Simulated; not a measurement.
**A computed series for TiC: response to strain and stress**

Base system: TiC in the rock salt structure (space group Fm-3m, No. 225; relaxed with 0.1 eV smearing).

```yaml
crystal:
  lattice:
    - [0.00000, 2.14668, 2.14668]
    - [2.14668, 0.00000, 2.14668]
    - [2.14668, 2.14668, 0.00000]
  atoms:
    - { symbol: C, position: [0.00000, 0.00000, 0.00000] }
    - { symbol: Ti, position: [0.50000, 0.50000, 0.50000] }
```

Cartesian axes are those of the cell as printed.

Atoms relax in every strained cell; under biaxial strain the out-of-plane vector relaxes, under stress the whole cell.

Method: Kohn–Sham DFT with the PBEsol functional, run with PAW and 420 eV plane waves, no spin-orbit coupling.

Notes on the quantities. energy relative to the base: free energy F.

```json
[
 {"case": "base", "volume per atom": "9.89 Å³", "energy relative to the base": "0 meV/atom", "pressure": "0.0 GPa"},
 {"case": "biaxial strain +0.21 %, plane normal [001]", "volume per atom": "9.92 Å³", "energy relative to the base": "+0.2 meV/atom", "pressure": "-0.9 GPa"},
 {"case": "biaxial strain −2.80 %, plane normal [110]", "volume per atom": "9.50 Å³", "energy relative to the base": "+30 meV/atom", "pressure": "12.0 GPa"},
 {"case": "isotropic strain −5.76 %", "volume per atom": "8.28 Å³", "energy relative to the base": "+0.294 eV/atom", "pressure": "67.6 GPa"},
 {"case": "isotropic strain +1.45 %", "volume per atom": "10.33 Å³", "energy relative to the base": "+15 meV/atom", "pressure": "-10.6 GPa"},
 {"case": "isotropic strain +5.04 %", "volume per atom": "11.46 Å³", "energy relative to the base": "+163 meV/atom", "pressure": "-29.3 GPa"},
 {"case": "uniaxial strain ε_xx = −0.92 %", "volume per atom": "9.80 Å³", "energy relative to the base": "+1.5 meV/atom", "pressure": "2.6 GPa"},
 {"case": "uniaxial strain ε_xx = −0.83 %", "volume per atom": "9.81 Å³", "energy relative to the base": "+1.2 meV/atom", "pressure": "2.3 GPa"},
 {"case": "uniaxial strain ε_zz = −1.73 %", "volume per atom": "9.72 Å³", "energy relative to the base": "+5.5 meV/atom", "pressure": "5.0 GPa"},
 {"case": "uniaxial strain ε_zz = −0.92 %", "volume per atom": "9.80 Å³", "energy relative to the base": "+1.5 meV/atom", "pressure": "2.6 GPa"}
]
```

Relaxations can't break the symmetry they start with, and stability was not tested. Run without spin polarisation: TiC.
